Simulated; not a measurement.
A run: SnS; r2SCAN+rVV10 (PAW, scalar-relativistic without spin-orbit coupling), earlier PAW set.

Input:

Input:
```yaml
crystal:
  lattice:
    - [11.1837918591, 0, 0]
    - [0, 3.9574925912, 0]
    - [0, 0, 4.442518987]
  atoms:
    - { symbol: Sn, position: [0.1186539387, 0.25, 0.1283123283] }
    - { symbol: Sn, position: [0.3813460613, 0.75, 0.6283123283] }
    - { symbol: Sn, position: [0.8813460613, 0.75, 0.8716876717] }
    - { symbol: Sn, position: [0.6186539387, 0.25, 0.3716876717] }
    - { symbol: S, position: [0.8500324189, 0.25, 0.4850410368] }
    - { symbol: S, position: [0.6499675811, 0.75, 0.9850410368] }
    - { symbol: S, position: [0.1499675811, 0.75, 0.5149589632] }
    - { symbol: S, position: [0.3500324189, 0.25, 0.0149589632] }
basis: { ecutwfc: 500, ecutrho_ratio: 4, xc_grid: 4, fft_grid_basis: typed }
kpoints: { mp_grid: { grid: [3, 8, 8] } }
hamiltonian:
  xc: r2scan
  dispersion: rvv10
  pseudopotentials: { paw: { folder: ./paw }, kind: paw }
scf: { occupations: { method: fermi_dirac, width: 0.05 }, convergence: { dr2_threshold: 0.0000000008 } }
output: { forces: true, stress: true }
```

Output (explanatory and most iteration lines left out):

```
Pseudopotential: Sn, paw, valence charge 14
Pseudopotential: S, paw, valence charge 6
Crystal: 8 atoms, lattice volume = 196.625 Å³
Basis set: ecut = 500 eV, 4967 PW (Γ), exchange–correlation on 360×120×144 points (64 copies of the dense FFT grid, shifted against one another)
Bands: 48, of which v1, the nominal top of the filled ones, is band 40 counted from 1 (39 counted from 0)
Symmetry: 8 space group operations
Space group: Pnma (ITA 62), of the structure as read, at distance tolerance 5.8e-5 Å
k-points: 50 of 192
Functional: x = r2scan, c = r2scan + rvv10(b = 11.95, C = 0.0093); τ floored in thin density (d = 2e-4 eV/Å³)
SCF iter   1: F=—  HF=-27771.990134 eV  |F-HF|=—  |Δ(HF+E_count)|=         —  Δρ=2.55e-2  dr2=1.36e0  dr2_τ=2.87e-2  ethr=1.72e-3  ⟨swp⟩=1.0  Hψ=13143  notcnv=0
SCF iter   2: F=—  HF=-27772.019494 eV  |F-HF|=—  |Δ(HF+E_count)|=   2.94e-2  Δρ=1.42e-2  dr2=3.65e-1  dr2_τ=4.50e-3  ethr=1.70e-3  ⟨swp⟩=3.0  Hψ=4342  notcnv=0
SCF 1 converged in 9 iterations: F = -27772.101562 eV  dr2 = 5.63e-10
SCF converged after 9 iterations
Free energy (F): -27772.101562 eV
Internal energy: -27772.101561 eV  (E = F + TS)
E sigma→0 (E₀):  -27772.101561 eV
Entropy (-TS):   -0.000001 eV (-0.000 meV/atom)
Fermi energy:    8.588141 eV
--- Forces (eV/Å), atoms counted from 1 ---
  atom   1  Sn     0.00045649    -0.00000000     0.00022388
  atom   2  Sn    -0.00045649    -0.00000000     0.00022388
  atom   3  Sn    -0.00045649     0.00000000    -0.00022388
  atom   4  Sn     0.00045649     0.00000000    -0.00022388
  atom   5  S      0.00005936    -0.00000000    -0.00005392
  atom   6  S     -0.00005936    -0.00000000    -0.00005392
  atom   7  S     -0.00005936     0.00000000     0.00005392
  atom   8  S      0.00005936     0.00000000     0.00005392
--- Stress (GPa, compression-positive) ---
       -0.004235       0.000000       0.000000
        0.000000      -0.001349      -0.000000
        0.000000      -0.000000      -0.000913
  P = ⅓ Tr σ = -0.0022 GPa (-0.022 kbar)
```

Stability against distortions was not tested. The cell is SnS in the GeS type structure (space group Pnma, No. 62; layered, stacked along the Cartesian x axis).
